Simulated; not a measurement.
A run: WS2 with a change (S → C); r2SCAN+rVV10 (PAW; 500 eV plane waves; no spin-orbit coupling).

Input:

Input:
```yaml
crystal:
  lattice:
    - [3.252764992, 0, 0]
    - [-1.626382496, 2.8169771156, 0]
    - [0, 0, 9.2289245312]
  atoms:
    - { symbol: W, position: [0.3333333333, 0.6666666667, 0.25] }
    - { symbol: W, position: [0.6666666667, 0.3333333333, 0.75] }
    - { symbol: C, position: [0.3333333333, 0.6666666667, 0.6581138863] }
    - { symbol: C, position: [0.6666666667, 0.3333333333, 0.1581138863] }
    - { symbol: C, position: [0.6666666667, 0.3333333333, 0.3418861137] }
    - { symbol: C, position: [0.3333333333, 0.6666666667, 0.8418861137] }
basis: { ecutwfc: 500, ecutrho_ratio: 4, xc_grid: 4, fft_grid_basis: typed }
kpoints: { mp_grid: { grid: [16, 16, 5] } }
hamiltonian:
  xc: r2scan
  dispersion: rvv10
  pseudopotentials: { kind: paw }
scf: { occupations: { method: fermi_dirac, width: 0.05 }, convergence: { dr2_threshold: 0.0000000006 } }
output: { forces: true, stress: true }
checkpoint: { write: state.ck, write_every: 1000 }
```

Output (explanatory and most iteration lines left out):

```
Pseudopotential: W, paw, valence charge 14
Pseudopotential: C, paw, valence charge 4
Crystal: 6 atoms, lattice volume = 84.564 Å³
Basis set: ecut = 500 eV, 2091 PW (Γ), exchange–correlation on 96×96×288 points (64 copies of the dense FFT grid, shifted against one another)
Bands: 28, of which v1, the nominal top of the filled ones, is band 22 counted from 1 (21 counted from 0)
Symmetry: 24 space group operations
Space group: P63/mmc (ITA 194), of the structure as read, at distance tolerance 4.4e-5 Å
k-points: 90 of 1280
Functional: x = r2scan, c = r2scan + rvv10(b = 11.95, C = 0.0093); τ floored in thin density (d = 2e-4 eV/Å³)
SCF iter   1: F=—  HF=-21787.047774 eV  |F-HF|=—  |Δ(HF+E_count)|=         —  Δρ=1.68e-2  dr2=1.34e-1  dr2_τ=5.57e-1  ethr=1.77e-3  ⟨swp⟩=6.2  Hψ=11565  notcnv=0
SCF iter   2: F=—  HF=-21787.178401 eV  |F-HF|=—  |Δ(HF+E_count)|=   1.31e-1  Δρ=2.75e-3  dr2=4.21e-3  dr2_τ=3.50e-3  ethr=3.04e-4  ⟨swp⟩=2.0  Hψ=4968  notcnv=0  defer=75
SCF 1 converged in 8 iterations: F = -21787.179849 eV  dr2 = 2.99e-10
SCF converged after 8 iterations
Free energy (F): -21787.179849 eV
Internal energy: -21787.164750 eV  (E = F + TS)
E sigma→0 (E₀):  -21787.172299 eV
Entropy (-TS):   -0.015100 eV (-2.517 meV/atom)
Fermi energy:    9.651328 eV
--- Forces (eV/Å), atoms counted from 1 ---
  atom   1  W     -0.00000000    -0.00000000     0.00000000
  atom   2  W      0.00000000     0.00000000     0.00000000
  atom   3  C      0.00000000     0.00000000     0.00003616
  atom   4  C      0.00000000    -0.00000000     0.00003616
  atom   5  C      0.00000000    -0.00000000    -0.00003616
  atom   6  C      0.00000000     0.00000000    -0.00003616
--- Stress (GPa, compression-positive) ---
        0.000461       0.000000       0.000000
       -0.000000       0.000461       0.000000
        0.000000       0.000000      -0.000639
  P = ⅓ Tr σ = 0.0001 GPa (0.001 kbar)
```

Spin-orbit coupling, missing from the scalar runs, can matter with W. No phonon test of stability was made. All final runs are without spin polarisation. The cell was made from WS2 by this change: S → C; the result is a hypothetical phase, not in the database extracts checked. WC2 changed shape or symmetry markedly on relaxing and may have left the parent's structure type.
